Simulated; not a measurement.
**fcc Pt (1 1 1) on polar orthorhombic Hf0.5Zr0.5O2, ordered (0 1 0), 2 La on Hf/Zr sites of the substrate and one O taken out at each interface (film strained to the substrate, faces as cut)**

A periodic stack without vacuum, fcc Pt (1 1 1) on polar orthorhombic Hf0.5Zr0.5O2, ordered (0 1 0), 2 La on Hf/Zr sites of the substrate and one O taken out at each interface (film strained to the substrate, faces as cut): substrate slab La4Zr4O22Hf4, film Pt16, surface cells [[0, -1], [1, 0]] and [[-2, 1], [0, -2]], film strained by -5.5 and +5.2 %, faces O/O and Pt/Pt as cut (like faces can put a slab off its formula).

The start was prepared with a machine-learned potential, and the result is one local minimum, with the in-plane cell held and forces under 0.04 eV/Å; the film can end far from its bulk form.

The numbers are results of PBE (plane waves to 420 eV, PAW), not measurements. Spin–orbit coupling is left out; the runs are not spin-polarised; PBE gaps are too small against experiment. Its k-point mesh 5×5×1, Fermi–Dirac width 0.05 eV.

```
Item                                                                                        Value
--------------------------------------------------------------------------------  ---------------
interface area                                                                            27.2 Å²
period                                                                                    26.10 Å
gaps between the outermost planes at the two interfaces                           1.99 and 1.99 Å
La–Pt contacts across the interfaces within 1.22 times the sum of covalent radii  18, mean 3.73 Å
O–Pt contacts across the interfaces within 1.22 times the sum of covalent radii    2, mean 2.00 Å
```

```xyz
50
Lattice="5.1129 0.0000 -0.2280 0.0146 5.3085 0.0000 -1.5701 -1.3252 26.1982" Properties=species:S:1:pos:R:3 pbc="T T T"
La     0.1110     5.2742     2.0105
Zr     0.5000     2.4591     4.8074
O      1.0378     3.6371     3.3072
O      1.5422     1.0473     3.5256
O      1.8110     4.1037     5.8286
O      3.3984    -0.8142     2.7917
La     2.6086     2.5526     1.9400
Hf     3.0199     0.1263     4.6592
O      4.0958     1.5635     3.4834
O     -0.8037     3.8245     5.7974
O      5.0460     2.4299     0.9210
Zr     0.5564    -0.1955     7.1991
Zr     0.6835     2.4592     9.8722
O      1.3731     3.2789     8.1619
O      1.3966     0.6244     8.8405
O      2.0561     4.0485    10.8725
O      1.8340     1.3931     6.0794
Hf     3.1414     2.7856     7.0592
Hf     3.2569     0.1321     9.7814
O      3.9346     4.4980     8.0618
O      3.9571     1.8434     8.7116
O     -0.5437     3.8311    10.9410
O     -0.7616     1.1775     6.2429
Zr     0.8285    -0.1949    12.2592
La     0.6959     2.6218    15.0783
O      1.9989     3.7039    13.4424
O      1.5006     0.9840    13.7032
O      0.6736     5.0705    15.9510
O      2.0426     1.4513    11.1235
Hf     3.3642     2.7801    12.1821
La     3.1912    -0.1005    14.9302
O      4.5440     4.2182    13.2576
O     -1.2034     1.8429    14.2407
O     -0.5596     1.1689    11.3912
Pt     3.2849     3.6410    17.9186
Pt     3.4250     1.0146    18.0891
Pt     0.8875     2.2745    18.2456
Pt     0.7152    -0.3800    17.9441
Pt     0.0031     1.0607    20.5594
Pt    -0.1138     3.7218    20.3846
Pt     2.4069    -0.3088    20.2855
Pt     2.5829     2.3453    20.4544
Pt     1.5233     3.7565    22.6095
Pt     1.6783     1.0959    22.7993
Pt     4.1945     2.3889    22.6786
Pt     4.1084    -0.2575    22.5170
Pt     3.3689     1.1792    25.1276
Pt     3.2166     3.8349    24.8264
Pt     0.6669    -0.2112    25.0293
Pt     0.8070     2.4760    25.1024
```
